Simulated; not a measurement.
An input (PBE, no spin-orbit coupling):

Input:
```yaml
crystal:
  lattice:
    - [4.3512850981, 0, 0]
    - [2.1756425491, 3.7683234341, 0]
    - [2.1756425491, -1.2561078114, 0.9345241627]
  atoms:
    - { symbol: W, position: [0, 0, 0] }
basis: { ecutwfc: 420, ecutrho_ratio: 4, xc_grid: 2, fft_grid_basis: typed }
kpoints: { mp_grid: { grid: [29, 29, 29] } }
hamiltonian:
  xc: pbe
  dispersion: none
  pseudopotentials: { kind: paw }
scf: { occupations: { method: fermi_dirac, width: 0.1 } }
relax: { f_tol: 0.005, max_steps: 50, cell: { stress_tol: 0.01, fix: [a, b, gamma] } }
output: { forces: true, stress: true }
checkpoint: { write: state.ck, write_every: 1000 }
```

Which symmetry and how many k-points will the program report, and about how many plane waves at Γ?

Space group R-3m (ITA 166) with 12 operations, k-points 2255 of 24389, and 321 plane waves at Γ.

And the final pressure?

12.67 GPa (compression positive).

The cells carry an imposed strain or load. Stability against distortions was not tested. The final runs are not spin-polarised. The cell was made from W in the bcc (W type) structure (space group Im-3m, No. 229) by this change: biaxial strain −3.36 %, plane normal [111], relaxed out of plane.
